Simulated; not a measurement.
The parent structure is PtSe$_{2}$ in the CdI2 type structure (space group P-3m1, No. 164; a = 3.731 Å, c = 5.256 Å; layered, stacked along the Cartesian z axis).

Structures relaxed with r2SCAN+rVV10, PAW, 500 eV (spin-orbit coupling left out).

Base:

Simulated powder pattern, Mo Kα, λ = 0.71073 Å (kinematic, ideal powder, no thermal factors, no anomalous dispersion; the 10 strongest lines at most, above 2 %, up to 2θ = 40°):

| 2θ (°) | I/Imax (%) | hkl |
|---|---|---|
| 7.75 | 52 | (001) |
| 14.84 | 100 | (101) |
| 20.08 | 61 | (102) |
| 21.96 | 39 | (110) |
| 23.33 | 21 | (111) |
| 26.61 | 21 | (021) |
| 26.68 | 21 | (013) |
| 29.93 | 19 | (022) |
| 34.77 | 18 | (211) |
| 37.43 | 19 | (212) |

It is then changed as follows: full substitution Pt → Hg; the structure is relaxed again.

After the change:

Simulated powder pattern, Mo Kα, λ = 0.71073 Å (kinematic, ideal powder, no thermal factors, no anomalous dispersion; the 10 strongest lines at most, above 2 %, up to 2θ = 40°):

| 2θ (°) | I/Imax (%) | hkl |
|---|---|---|
| 8.35 | 16 | (001) |
| 11.75 | 17 | (100) |
| 14.43 | 100 | (101) |
| 20.42 | 38 | (110) |
| 20.51 | 44 | (012) |
| 25.09 | 23 | (021) |
| 29.10 | 16 | (202) |
| 32.56 | 21 | (211) |
| 32.68 | 18 | (113) |
| 35.81 | 17 | (122) |

The indices refer to each structure's own conventional cell; one index is shown for lines that coincide.

Stability against distortions was not tested. As relaxed here, HgSe2 is a hypothetical phase, not in the database extracts checked. The final runs are not spin-polarised.
